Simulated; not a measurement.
Input and output of a self-consistent single point for Tl3Cu (I4/mmm, 4 atoms in the cell) (unnamed code).

Method of the run: PBEsol with spin-orbit coupling, PAW files made with PBE (plane waves; the unnamed code).

```
CELL_PARAMETERS angstrom
     -2.28607     2.28607     4.98630
      2.28607    -2.28607     4.98630
      2.28607     2.28607    -4.98630
ATOMIC_POSITIONS crystal
  Tl 0.75000 0.25000 0.50000
  Tl 0.25000 0.75000 0.50000
  Tl 0.50000 0.50000 0.00000
  Cu 0.00000 0.00000 0.00000
```

Reference input (self-consistent single point, DFT, PBEsol, plane waves, PAW files made with PBE): kpoints.mp_grid.grid = 7 7 7; hamiltonian.xc = pbesol; hamiltonian.pseudopotentials = {kind: paw} (the program's default PAW files); scf.occupations.method = fermi_dirac; scf.occupations.width = 0.136 eV. This run's input differs from it in these lines:

Unnamed-code input:
```diff
@@ -14,3 +14,6 @@
   xc: pbesol
-  pseudopotentials: { paw: { folder: ./paw }, kind: paw }
+  pseudopotentials: { paw: { folder: ./paw }, kind: paw_fr }
+magnetization:
+  noncollinear: true
+  spin_orbit: true
 scf:
```

Output (repeated stretches shortened):

```
SCF iter   1: F=—  HF=-40592.214771 eV  |F-HF|=—  |Δ(HF+E_count)|=         —  Δρ=4.18e-1  dr2=1.59e2  dr2_m=0.00e0 (ungated)  ethr=3.10e-3  |M|=0.00e0 ∫|m|=0.00e0 μB  |m|>n=0.0e0 m-floor=0.0e0 τ_xc=0.0e0  β_m=0.30  ⟨swp⟩=7.3  Hψ=6721  notcnv=0  defer=2
all-band conjugate gradients solve this SCF's bands
preconditioner: auto → Kerker (q_TF=auto, 2.474 Å⁻¹)
spin=Noncollinear: Kerker preconditioning applied to the charge; magnetization (m_x, m_y, m_z) channels mix plain (no charge-response kernel on spin).
   [... lines left out ...]
SCF iter  11: F=—  HF=-40585.925256 eV  |F-HF|=—  |Δ(HF+E_count)|=   7.15e-5  Δρ=5.55e-5  dr2=2.66e-6  dr2_m=0.00e0 (ungated)  ethr=4.61e-8  |M|=0.00e0 ∫|m|=0.00e0 μB  |m|>n=0.0e0 m-floor=0.0e0 τ_xc=0.0e0  β_m=0.96  ⟨swp⟩=2.0  Hψ=2472  notcnv=0  defer=88
SCF iter  12: F=-40585.925255 eV  HF=-40585.925255 eV  |F-HF|=6.34e-8  |Δ(HF+E_count)|=   3.59e-7  Δρ=9.27e-6  dr2=9.00e-8  dr2_m=0.00e0 (ungated)  ethr=1.72e-10  |M|=0.00e0 ∫|m|=0.00e0 μB  |m|>n=0.0e0 m-floor=0.0e0 τ_xc=0.0e0  ⟨swp⟩=9.6  Hψ=5961  notcnv=0
SCF 1 converged in 12 iterations: F = -40585.925255 eV  dr2 = 9.00e-8
Magnetization: |M| = 0.0000 μB,  M = (+0.0000, +0.0000, +0.0000) μB
Absolute magnetization: 0.0000 μB (∫|m|)
  site 0: m = (+0.0000, +0.0000, +0.0000) μB, |m| = 0.0000 μB  (R = 1.33 Å)
  site 1: m = (+0.0000, +0.0000, +0.0000) μB, |m| = 0.0000 μB  (R = 1.33 Å)
  site 2: m = (+0.0000, +0.0000, +0.0000) μB, |m| = 0.0000 μB  (R = 1.33 Å)
  site 3: m = (+0.0000, +0.0000, +0.0000) μB, |m| = 0.0000 μB  (R = 1.33 Å)
Free energy (F): -40585.925255 eV
Internal energy: -40585.805115 eV  (E = F + TS)
E sigma→0 (E₀):  -40585.865185 eV
Entropy (-TS):   -0.120140 eV (-30.035 meV/atom)
Fermi energy:    10.023725 eV
--- Forces (eV/Å), atoms counted from 1 ---
  atom   1  Tl     0.00000000    -0.00000000     0.00000000
   [... zero for the other atoms too ...]
--- Stress (GPa, compression-positive) ---
       -3.426820       0.000000      -0.000000
        0.000000      -3.426820      -0.000000
       -0.000000       0.000000      -3.776012
  P = ⅓ Tr σ = -3.5432 GPa (-35.432 kbar)
  The stress holds the Pulay correction. Without it, at fixed plane waves, as pw.x and ABINIT print it: P = -3.6071 GPa
```

The run converged in 12 iterations. Against the reference run the pressure goes from -2.97 to -3.54 GPa.

The starting cell comes from a database of computed structures (which also holds hypothetical and non-ambient phases and stackings), without a prior relaxation at this level. With a pressure of about -4 GPa the cell is away from its equilibrium volume at this level. The unnamed code's pressure includes its estimate of the finite-basis (Pulay) stress.

Cost on one core of a shared machine: roughly 60 s.
